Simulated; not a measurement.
A structure of (Cu,Zn) alloy cell Cu3Zn (face-centred cubic start) off equilibrium:

```xyz
16
Lattice="3.6652 3.6655 3.6645 3.6652 -3.6665 3.6655 3.6672 -3.6655 -3.6665" Properties=species:S:1:pos:R:3 pbc="T T T"
Cu     5.5176    -5.4887     0.0076
Cu     3.6644    -1.8423    -1.8428
Cu     3.6876    -3.6579     0.0103
Cu     5.5003    -1.8463    -0.0118
Cu     5.4809    -3.6746     1.8045
Zn     7.3299    -1.8098     1.8107
Zn     1.8346    -1.8559    -0.0253
Zn     3.7110    -0.0207     0.0225
Cu     3.6636    -1.8447     1.8422
Cu     5.5005     0.0097     1.8223
Zn     5.4551    -1.8132     3.6873
Cu    -0.0191     0.0102    -0.0117
Cu     1.8349     0.0097     1.8618
Cu     3.6636     1.8434     1.8397
Cu     3.6420    -0.0095     3.6553
Cu     5.5191    -0.0087     5.5089
```

Calculation: PBE (plane waves to 420 eV, PAW). Spin–orbit coupling is left out. Its k-point mesh 6×6×6, Fermi–Dirac width 0.05 eV.

**Question.** What forces act on the atoms (eV/Å, in the order given), and what is the pressure?

**Answer.** 
| atom | Fx | Fy | Fz |
|---|---|---|---|
| Cu1 | -0.060 | -0.023 | -0.032 |
| Cu2 | -0.014 | 0.022 | 0.059 |
| Cu3 | -0.054 | -0.045 | -0.032 |
| Cu4 | 0.018 | 0.012 | 0.018 |
| Cu5 | 0.081 | 0.051 | 0.116 |
| Zn6 | -0.012 | -0.004 | 0.026 |
| Zn7 | 0.015 | -0.005 | -0.016 |
| Zn8 | 0.004 | 0.023 | -0.011 |
| Cu9 | -0.012 | 0.010 | -0.035 |
| Cu10 | 0.024 | -0.044 | 0.030 |
| Zn11 | 0.014 | -0.007 | 0.002 |
| Cu12 | 0.042 | -0.035 | 0.015 |
| Cu13 | 0.005 | -0.039 | -0.110 |
| Cu14 | -0.013 | -0.027 | -0.044 |
| Cu15 | 0.024 | 0.057 | 0.027 |
| Cu16 | -0.062 | 0.055 | -0.014 |

Pressure: 1.73 GPa.
